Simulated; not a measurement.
MnSi: response to strain

Consider MnSi (space group P2_13, No. 198; ferromagnetic).

```xyz
8
Lattice="4.5603 0.0000 0.0000 0.0000 4.5603 0.0000 0.0000 0.0000 4.5603" Properties=species:S:1:pos:R:3 pbc="T T T"
Mn     0.6343     0.6343     0.6343
Mn     2.9144     1.6458     3.9260
Mn     3.9260     2.9144     1.6458
Mn     1.6458     3.9260     2.9144
Si     3.8546     3.8546     3.8546
Si     1.5745     2.9858     0.7057
Si     0.7057     1.5745     2.9858
Si     2.9858     0.7057     1.5745
```

Cartesian axes are those of the cell as printed.

Strains are applied to the cell and any free atomic positions relax; under biaxial strain the out-of-plane vector relaxes too.

All numbers come from r2SCAN/PAW, spin-orbit coupling left out, earlier PAW set.

Notes on the quantities. pressure: mean of the normal stresses, compression positive.

```tsv
variant	pressure	largest site moment	space group	volume per atom
base	0.0 GPa	2.19 μB	P2_13 (No. 198)	11.85 Å³
biaxial strain +1.90 %, plane normal [001], relaxed out of plane	…	2.24 μB	P2_12_12_1 (No. 19)	…
isotropic strain −0.35 %	2.0 GPa	2.17 μB	P2_13 (No. 198)	11.73 Å³
uniaxial strain ε_xx = +1.10 %	-1.9 GPa	2.21 μB	P2_12_12_1 (No. 19)	11.98 Å³
uniaxial strain ε_zz = +0.24 %	…	2.20 μB	P2_12_12_1 (No. 19)	11.88 Å³
```

Q: Fill in the withheld entries from the trend.

A: 
- biaxial strain +1.90 %, plane normal [001], relaxed out of plane, pressure: -4.5 GPa
- biaxial strain +1.90 %, plane normal [001], relaxed out of plane, volume per atom: 12.18 Å³
- uniaxial strain ε_zz = +0.24 %, pressure: -0.4 GPa

The magnetic state is the one reached from the starting moments; the real material's order can differ, and small cells can't hold many antiferromagnetic ones. Without a gap, meshes like the base's 10×10×10 leave anisotropic stresses uncertain by several tenths of a GPa, and small strain energies with them. No phonon test of stability was made.
